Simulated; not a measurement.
Functionals compared on the (10-11) surface of hexagonal (lonsdaleite) Ge in its 1x1 cell, outermost plane spacing 1.43 Å in the ideal cut (in the relaxation 2 Ge–Ge bonds formed), in the program (plane waves, PAW). The structure was relaxed with PBE; the other rows are single points on it, each with its references at the same level. Cutoff 420 eV (500 eV for r2SCAN).

Model: 14-atom slab, 10.8 Å thick at the start, 7x4x1 mesh, Fermi-Dirac 0.025 eV, dipole correction, all atoms relaxed; held to the part of the start's symmetry that mesh and held atoms allow; no spin (no spin-polarised run to compare, though such a face may carry moments), no spin-orbit, no U. The slab shows no gap on its mesh. These notes are the PBE run's.

```
functional  surface energy (J/m²)  work function of the top face (eV)         rough cost of the single point
----------  ---------------------  ----------------------------------  -------------------------------------
PBE                          0.96                                4.26                                      –
LDA                          1.14                                4.49        around 2.9 core-minutes (rough)
PBEsol                          ?                                   ?               roughly 2.9 core-minutes
RPBE                         0.86                                4.17  about 3 core-minutes (a rough figure)
r2SCAN                       1.19                                4.41            very roughly 5 core-minutes
```

Some entries are withheld; supply them.


- PBEsol, surface energy (J/m²): 1.06
- PBEsol, work function of the top face (eV): 4.31

The program is a code for electronic structure.
